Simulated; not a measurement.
Start from ScAl3 in the Cu3Au type structure (space group Pm-3m, No. 221; relaxed with 0.1 eV smearing).

```
CELL_PARAMETERS angstrom
      4.10667     0.00000     0.00000
      0.00000     4.10667     0.00000
      0.00000     0.00000     4.10667
ATOMIC_POSITIONS crystal
  Sc 0.00000 0.00000 0.00000
  Al 0.00000 0.50000 0.50000
  Al 0.50000 0.00000 0.50000
  Al 0.50000 0.50000 0.00000
```

Cartesian axes are those of the cell as printed.

All numbers come from PBE, scalar-relativistic without spin-orbit coupling.

The change: the cell is compressed by 1.80 % along z with no lateral relaxation; the atoms relax in the strained cell.

How does this affect the stress and energy relative to the base?

The stress (xx, yy, zz, yz, xz, xy; compression positive) comes out as (0.8, 0.8, 3.4, 0.0, 0.0, 0.0) GPa; the energy increases by 3.2 meV/atom.

Stability against distortions was not tested. All final runs are without spin polarisation.
